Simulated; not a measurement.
An input (r2SCAN (PAW; 500 eV plane waves; no spin-orbit coupling), earlier PAW set):

Input:
```yaml
crystal:
  lattice:
    - [4.1643272452, 0, 0]
    - [0, 6.7688314013, 0]
    - [0, 0, 27.02137728]
  atoms:
    - { symbol: Cd, position: [0.5, 0.999016941, 0.2775580209] }
    - { symbol: S, position: [0.5, 0.375783059, 0.2775580209] }
    - { symbol: Cd, position: [1, 0.499016941, 0.3220464167] }
    - { symbol: S, position: [1, 0.875783059, 0.3220464167] }
    - { symbol: Cd, position: [1, 0.999016941, 0.4110232084] }
    - { symbol: S, position: [1, 0.375783059, 0.4110232084] }
    - { symbol: Cd, position: [1.5, 0.499016941, 0.4555116042] }
    - { symbol: S, position: [1.5, 0.875783059, 0.4555116042] }
    - { symbol: Cd, position: [1.5, 0.999016941, 0.5444883958] }
    - { symbol: S, position: [1.5, 0.375783059, 0.5444883958] }
    - { symbol: Cd, position: [2, 0.499016941, 0.5889767916] }
    - { symbol: S, position: [2, 0.875783059, 0.5889767916] }
    - { symbol: Cd, position: [2, 0.999016941, 0.6779535833] }
    - { symbol: S, position: [2, 0.375783059, 0.6779535833] }
    - { symbol: Cd, position: [2.5, 0.499016941, 0.7224419791] }
    - { symbol: S, position: [2.5, 0.875783059, 0.7224419791] }
basis: { ecutwfc: 500, ecutrho_ratio: 4, xc_grid: 4, fft_grid_basis: typed }
kpoints: { mp_grid: { grid: [8, 5, 1] } }
hamiltonian:
  xc: r2scan
  dispersion: none
  pseudopotentials: { paw: { folder: ./paw }, kind: paw }
scf: { occupations: { method: fermi_dirac, width: 0.05 }, convergence: { dr2_threshold: 0.0000000016 } }
relax: { f_tol: 0.01, max_steps: 50 }
output: { forces: true, stress: true }
checkpoint: { write: state.ck, write_every: 1000 }
```

### Question
Which symmetry and how many k-points will the program report, and about how many plane waves at Γ?

### Answer
Space group Pmc21 (ITA 26) with 4 operations, k-points 15 of 40, and 19441 plane waves at Γ.

Whether these cells are dynamically stable was not tested. The cell was made from CdS in the wurtzite structure (space group P6_3mc, No. 186) by this change: a free-standing slab of 4 layers (16 atoms, 4 a layer) is cut normal to the bulk cell's Cartesian y axis (at right angles to a and c; the slab's normal is z in the input above), with 15 Å of vacuum and the in-plane cell held at bulk.
